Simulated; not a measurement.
**Effect of x(Bi) = 0.75, 4 atoms, P4/mmm on Rh**

Base system: Rh in the fcc (Cu type) structure (space group Fm-3m, No. 225; a = 3.8000 Å).

The other end (x = 1) is Bi in the fcc (Cu type) structure (space group Fm-3m, No. 225; a hypothetical phase, not in the database extracts checked): 31.33 Å³/atom, gap zero; bismuth is rhombohedral at ambient conditions.

Modification: a fraction x = 0.75 of the Rh sites is given to Bi, ordered in a cell of 4 atoms (starting symmetry P4/mmm) and fully relaxed.

The values are results of r2SCAN (PAW; 500 eV plane waves; spin-orbit coupling left out), not measurements. Settings: 14×14×5 k-points, 0.05 eV Fermi–Dirac smearing, for the changed cell.

- Volume per atom: 26.27 Å³ (base 13.72 Å³)
- Density: 11.53 g/cm³ (base 12.46 g/cm³)
- Shortest interatomic distance: 2.906 Å (base 2.687 Å)
- Band gap: zero (base zero)
- Mixing energy: -0.23 eV/atom (to 0.01 eV only: unlike meshes or grids) (against hypothetical fcc Bi, so more negative than against the stable rhombohedral Bi)
- Deviation of the volume from the linear (Vegard-type) interpolation: -2.4 %

Final structure:

```
CELL_PARAMETERS angstrom
      3.34210     0.00000     0.00000
      0.00000     3.34210     0.00000
      0.00000     0.00000     9.40787
ATOMIC_POSITIONS crystal
  Bi 0.00000 0.00000 0.67983
  Rh 0.50000 0.50000 0.50000
  Bi 0.00000 0.00000 0.32017
  Bi 0.50000 0.50000 0.00000
```

Each cell is one ordered arrangement of few atoms, which overstates ordering effects compared with a random alloy. Whether these cells are dynamically stable was not tested. All final runs are without spin polarisation. The P4/mmm cell of Bi3Rh is hypothetical: the known compound is orthorhombic (NiBi3 type). This cell has a high density of states at the Fermi level and may be magnetic at this level.
